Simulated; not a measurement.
# ZrCdO3 (model structure, from the tetragonal perovskite type, P4mm, No. 99): band gap by level of theory

No measured value is used here.

```
level (code)              value (eV)
-------------------  ---------------
LDA                    0.40
PBEsol+SOC  0.48 (indirect)
r²SCAN+SOC  0.98 (indirect)
HSE06                   [?]
```

Task: Some entries are withheld; supply them.

Result: 
- HSE06, value (eV): 1.90

Computed values are for a static lattice. Levels without +SOC have no spin–orbit coupling; where heavier elements are present it shifts gaps, mostly down, and can invert bands.  LDA, PBEsol+SOC, r²SCAN+SOC: the gap is read on the k mesh or supercell of the run alone and can be too large. HSE06: the gap is likewise read on the run's own k mesh (6×6×6). Values are at the PBEsol cell. Cutoffs and k meshes differ between the levels. The program's density-functional and Hartree–Fock values are scalar-relativistic unless marked +SOC, with PAW data made under PBE.

A model structure was made by putting elements into a prototype or built by hand; it is no filed structure, need not be a known phase, and can be a saddle point held by its symmetry.
